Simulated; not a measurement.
GaCuSe2, pressure series

The parent structure is GaCuSe2 in the chalcopyrite structure (space group I-42d, No. 122; a = 5.6078 Å, c = 11.0965 Å).

Cell and atoms are relaxed at each pressure.

Level of theory: DFT with r2SCAN, PAW potentials and a 500 eV plane-wave cutoff, spin-orbit coupling left out, earlier PAW set.

```json
[
 {"pressure (GPa)": "0", "band gap (eV)": "0.57"},
 {"pressure (GPa)": "1.8", "band gap (eV)": "0.68"},
 {"pressure (GPa)": "4.2", "band gap (eV)": "?"},
 {"pressure (GPa)": "9", "band gap (eV)": "1.06"},
 {"pressure (GPa)": "18", "band gap (eV)": "1.45"}
]
```

Question: Fit E_g = E₀ + αP + βP² to the rows shown and predict the withheld row.

Answer: Least squares on the printed values gives E₀ = 0.57 eV, α = 59.9 meV/GPa, β = -0.62 meV/GPa² (largest residual 0.00 eV); this predicts 0.81 eV, and the run gives 0.82 eV, in agreement.

Load acts through the strain it causes; cell and atoms are relaxed under it. Whether these cells are dynamically stable was not tested. Competing high-pressure phases were not computed. All final runs are without spin polarisation.
